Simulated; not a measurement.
A structure of (Ru,Ti) alloy cell RuTi7 (hexagonal close-packed start) off equilibrium:

```
CELL_PARAMETERS angstrom
      1.48761    -7.42062    -4.67739
     -1.48188     7.40336    -4.64710
      7.28545     2.45300     4.66240
ATOMIC_POSITIONS crystal
  Ti 0.54294 0.37595 0.16365
  Ti 0.29962 0.50058 0.04182
  Ti 0.76605 0.98584 0.00644
  Ti 0.29952 0.98275 0.53042
  Ti 0.54578 0.62737 0.42278
  Ti 0.07090 0.15934 0.48283
  Ti 0.28066 0.74217 0.27686
  Ti 0.79476 0.23491 0.28509
  Ti 0.03682 0.88587 0.17138
  Ti 0.53880 0.13444 0.88623
  Ru 0.28821 0.21730 0.79359
  Ru 0.54315 0.84225 0.66165
  Ru 0.05645 0.39645 0.66095
  Ti 0.80221 0.47920 0.54029
  Ti 0.02818 0.60448 0.90164
  Ti 0.78289 0.74959 0.78121
  Ti 0.44686 0.12698 0.32133
  Ti 0.19961 0.25147 0.21481
  Ti 0.71508 0.78117 0.22612
  Ti 0.22232 0.75273 0.71130
  Ti 0.47911 0.36319 0.60071
  Ti 0.96208 0.87085 0.58676
  Ti 0.21862 0.51707 0.46370
  Ti 0.68727 0.02253 0.49636
  Ti 0.94799 0.62078 0.32569
  Ti 0.45459 0.87668 0.08121
  Ti 0.20516 0.00486 0.95395
  Ti 0.43228 0.59354 0.82013
  Ti 0.97669 0.14700 0.82621
  Ru 0.71225 0.26036 0.72031
  Ti 0.95277 0.37312 0.07655
  Ti 0.71037 0.51917 0.96802
```

Level of theory: PBE (plane waves to 420 eV, PAW). No spin–orbit coupling; the runs are not spin-polarised. Its k-point mesh 5×5×5, Fermi–Dirac width 0.05 eV.

### Question
What forces act on the atoms (eV/Å, in the order given), and what is the pressure?

### Answer
```csv
atom,Fx,Fy,Fz
Ti1,0.279,0.227,-0.162
Ti2,0.465,-0.028,0.203
Ti3,0.757,0.208,-0.092
Ti4,0.120,-0.457,-0.061
Ti5,-0.214,-0.734,-0.007
Ti6,-0.848,-0.134,-0.040
Ti7,-0.552,0.261,-0.046
Ti8,-0.536,0.129,0.018
Ti9,0.177,-0.452,0.181
Ti10,0.520,-0.167,0.167
Ru11,0.063,0.606,-0.151
Ru12,-0.124,0.355,-0.256
Ru13,0.591,-0.240,0.163
Ti14,-0.439,0.330,0.129
Ti15,0.435,0.240,-0.377
Ti16,0.360,-0.290,-0.159
Ti17,-0.139,-0.275,0.006
Ti18,-0.143,0.271,-0.053
Ti19,-0.046,-0.093,-0.051
Ti20,0.017,0.360,-0.014
Ti21,0.085,-0.020,-0.096
Ti22,-0.032,-0.216,0.562
Ti23,-0.329,0.198,0.284
Ti24,-0.826,-0.315,-0.346
Ti25,-0.109,0.168,-0.101
Ti26,-0.229,0.167,-0.079
Ti27,0.178,-0.087,0.560
Ti28,0.152,-0.473,-0.059
Ti29,0.001,0.167,-0.139
Ru30,-0.042,0.322,0.116
Ti31,0.362,-0.307,0.013
Ti32,0.047,0.280,-0.114
```

Pressure: 0.94 GPa.
